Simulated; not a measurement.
Response to strain in Sn

The reference is Sn in the diamond structure (space group Fd-3m, No. 227; a = 6.656 Å; relaxed with 0.1 eV smearing). Axes: x, y, z lie along the cube axes.

Strains are applied to the cell and any free atomic positions relax; under biaxial strain the out-of-plane vector relaxes too.

Computed with PBE, without spin-orbit coupling.

Candidates:
(a) biaxial strain +1.25 %, plane normal [111], relaxed out of plane
(b) biaxial strain −2.50 %, plane normal [111], relaxed out of plane
(c) biaxial strain −2.08 %, plane normal [111], relaxed out of plane
(d) biaxial strain −0.42 %, plane normal [111], relaxed out of plane
(e) biaxial strain +1.67 %, plane normal [111], relaxed out of plane

Problem. Order them by out-of-plane strain, lowest first.

Solution. (e) biaxial strain +1.67 %, plane normal [111], relaxed out of plane (-0.91 %), (a) biaxial strain +1.25 %, plane normal [111], relaxed out of plane (-0.68 %), (d) biaxial strain −0.42 %, plane normal [111], relaxed out of plane (+0.21 %), (c) biaxial strain −2.08 %, plane normal [111], relaxed out of plane (+1.16 %), (b) biaxial strain −2.50 %, plane normal [111], relaxed out of plane (+1.41 %)

Whether these cells are dynamically stable was not tested.
